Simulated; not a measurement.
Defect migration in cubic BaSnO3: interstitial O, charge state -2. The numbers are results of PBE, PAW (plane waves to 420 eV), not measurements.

Settings: 60 host sites, the relaxed PBE lattice, one k-point at (0.250, 0.250, 0.250), smearing 0.05 eV, spin-restricted, no image-charge correction. Static, classical nuclei. Spin-orbit coupling is left out. PBE gaps are too small, and in this host the defect's levels may merge with the bands. The host phase is not the lowest at 0 K, so the defect can set off distortions of the whole cell. The charge state is imposed; whether it is stable for some Fermi level was not computed. Sites that were not tried may lie lower. The start lies 0.19 eV above the lowest site run (PBE).

Barriers: single points on a 2×2×2 k-point mesh shifted by half a step at the bands' geometries.

Relaxed starting cell (atoms counted from 1):

```yaml
crystal:
  lattice:
    - [8.35194, 0.00000, 0.00000]
    - [0.00000, 8.35194, 0.00000]
    - [0.00000, 0.00000, 12.52792]
  atoms:
    - { symbol: Ba, position: [0.98485, 0.99906, 0.98832] }
    - { symbol: Ba, position: [0.98468, 0.99911, 0.34500] }
    - { symbol: Ba, position: [0.99577, 0.00212, 0.66667] }
    - { symbol: Ba, position: [0.00693, 0.50193, 0.01071] }
    - { symbol: Ba, position: [0.00704, 0.50183, 0.32265] }
    - { symbol: Ba, position: [0.99832, 0.50128, 0.66667] }
    - { symbol: Ba, position: [0.51033, 0.99978, 0.98843] }
    - { symbol: Ba, position: [0.51015, 0.99979, 0.34506] }
    - { symbol: Ba, position: [0.49924, 0.00189, 0.66675] }
    - { symbol: Ba, position: [0.48794, 0.50129, 0.01099] }
    - { symbol: Ba, position: [0.48785, 0.50111, 0.32244] }
    - { symbol: Ba, position: [0.49684, 0.50128, 0.66671] }
    - { symbol: Sn, position: [0.24747, 0.19919, 0.16667] }
    - { symbol: Sn, position: [0.24749, 0.25196, 0.49999] }
    - { symbol: Sn, position: [0.24756, 0.25201, 0.83343] }
    - { symbol: Sn, position: [0.24789, 0.78165, 0.16670] }
    - { symbol: Sn, position: [0.24753, 0.75180, 0.50066] }
    - { symbol: Sn, position: [0.24762, 0.75182, 0.83275] }
    - { symbol: Sn, position: [0.74804, 0.25109, 0.16672] }
    - { symbol: Sn, position: [0.74762, 0.25459, 0.50105] }
    - { symbol: Sn, position: [0.74766, 0.25465, 0.83239] }
    - { symbol: Sn, position: [0.74705, 0.75042, 0.16671] }
    - { symbol: Sn, position: [0.74742, 0.74755, 0.50169] }
    - { symbol: Sn, position: [0.74745, 0.74761, 0.83167] }
    - { symbol: O, position: [0.39012, 0.99280, 0.16680] }
    - { symbol: O, position: [0.24787, 0.00292, 0.51557] }
    - { symbol: O, position: [0.24744, 0.00291, 0.81783] }
    - { symbol: O, position: [0.24841, 0.53257, 0.16663] }
    - { symbol: O, position: [0.24711, 0.50128, 0.49030] }
    - { symbol: O, position: [0.24789, 0.50136, 0.84332] }
    - { symbol: O, position: [0.74758, 0.00400, 0.16674] }
    - { symbol: O, position: [0.74717, 0.00170, 0.50973] }
    - { symbol: O, position: [0.74761, 0.00173, 0.82364] }
    - { symbol: O, position: [0.74724, 0.49532, 0.16672] }
    - { symbol: O, position: [0.74794, 0.50077, 0.50301] }
    - { symbol: O, position: [0.74774, 0.50083, 0.83048] }
    - { symbol: O, position: [0.00102, 0.28607, 0.16671] }
    - { symbol: O, position: [0.99783, 0.24971, 0.50371] }
    - { symbol: O, position: [0.99788, 0.25023, 0.82976] }
    - { symbol: O, position: [0.98420, 0.71627, 0.16661] }
    - { symbol: O, position: [0.99757, 0.75307, 0.50606] }
    - { symbol: O, position: [0.99761, 0.75280, 0.82741] }
    - { symbol: O, position: [0.49536, 0.28420, 0.16671] }
    - { symbol: O, position: [0.49729, 0.25038, 0.50406] }
    - { symbol: O, position: [0.49731, 0.25017, 0.82940] }
    - { symbol: O, position: [0.50948, 0.71579, 0.16677] }
    - { symbol: O, position: [0.49743, 0.75248, 0.50492] }
    - { symbol: O, position: [0.49747, 0.75306, 0.82827] }
    - { symbol: O, position: [0.24758, 0.23673, 0.99969] }
    - { symbol: O, position: [0.24746, 0.23661, 0.33371] }
    - { symbol: O, position: [0.24748, 0.27149, 0.66672] }
    - { symbol: O, position: [0.24755, 0.77407, 0.99560] }
    - { symbol: O, position: [0.24688, 0.77344, 0.33780] }
    - { symbol: O, position: [0.24805, 0.73290, 0.66671] }
    - { symbol: O, position: [0.74803, 0.24598, 0.99695] }
    - { symbol: O, position: [0.74772, 0.24581, 0.33649] }
    - { symbol: O, position: [0.74814, 0.25614, 0.66673] }
    - { symbol: O, position: [0.74763, 0.75609, 0.99522] }
    - { symbol: O, position: [0.74756, 0.75565, 0.33815] }
    - { symbol: O, position: [0.74641, 0.74624, 0.66668] }
    - { symbol: O, position: [0.10472, 0.99320, 0.16666] }
```
Cell charge -2.

End state 1 differs by these moves (Å; atoms that move under 0.08 Å are left out):

```tsv
atom	element	Δx	Δy	Δz
13	Sn	0.00	0.18	0.00
16	Sn	0.00	0.18	0.00
25	O	0.00	0.14	0.00
28	O	-0.01	-0.52	0.00
34	O	0.01	0.10	0.00
37	O	-0.13	0.01	0.00
40	O	0.13	0.02	0.00
43	O	0.13	0.02	0.00
46	O	-0.13	0.01	0.00
49	O	0.00	-0.07	-0.05
50	O	0.01	-0.06	0.05
52	O	0.00	-0.07	0.05
53	O	0.01	-0.06	-0.05
61	O	0.00	0.14	0.00
```

**Question.** What is the computed forward and backward barriers to end state 1 (PBE, PAW)?

**Answer.** forward 0.074 eV, backward 0.074 eV; at the saddle point atom 28 has neighbours 4 Ba at 2.81; 2 O at 2.78, 2 O at 2.80, 4 O at 3.06; 2 Sn at 2.39 Å. The saddle point's order was not checked, and it lies on a symmetry element of the cell, where a band can be held.
